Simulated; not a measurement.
**Fluorite SrF2: smallest direct gap on the k points sampled by level of theory**

No measured value is used here.

```tsv
level (code)	value (eV)
LDA+SOC	6.64
PBEsol+SOC	[?]
r²SCAN+SOC	7.65
PBE0+SOC	9.83
r²SCAN0	10.22
Hartree–Fock	18.47
G0W0@PBE	[?]
```

Fill in the missing entries.


- PBEsol+SOC, value (eV): 6.86
- G0W0@PBE, value (eV): 10.76

At these levels the smallest gap is indirect and lower: LDA+SOC 6.57, PBEsol+SOC 6.79, r²SCAN+SOC 7.57, PBE0+SOC 9.76, r²SCAN0 10.12, Hartree–Fock 18.40, G0W0@PBE 10.65 eV. Computed values are for a static lattice. Levels without +SOC have no spin–orbit coupling; where heavier elements are present it shifts gaps, mostly down, and can invert bands.  Values are at the measured cell. Cutoffs and k meshes differ between the levels. The program's density-functional and Hartree–Fock values are scalar-relativistic unless marked +SOC, with PAW data made under PBE.
